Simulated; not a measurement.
The parent structure is InSe in the beta-GaS type structure (space group P6_3/mmc, No. 194; a = 4.017 Å, c = 16.933 Å; layered, stacked along the Cartesian z axis).

Levels (PAW): r2SCAN+rVV10 (500 eV, no spin-orbit coupling); HSE06 (420 eV, no spin-orbit coupling).

Its gap is 0.85 eV with r2SCAN+rVV10 and 1.20 eV with HSE06.

Modification: the layers are restacked (two layers a cell, second shifted by a/√3 one way, start P-6m2; a/√3 is a third of the long diagonal of a hexagonal layer's cell, and shifts in brackets are in units of the in-plane vectors) and relaxed.

With r2SCAN+rVV10 the gap becomes 0.80 eV.

Q: If the HSE06 correction stayed the same, what would the HSE06 gap be, and what does the HSE06 run give?

A: A rigid correction of +0.35 eV gives 1.15 eV. The HSE06 run gives 1.15 eV, so the two effects roughly add.

Single points use the geometry relaxed with r2SCAN+rVV10. No phonon test of stability was made.
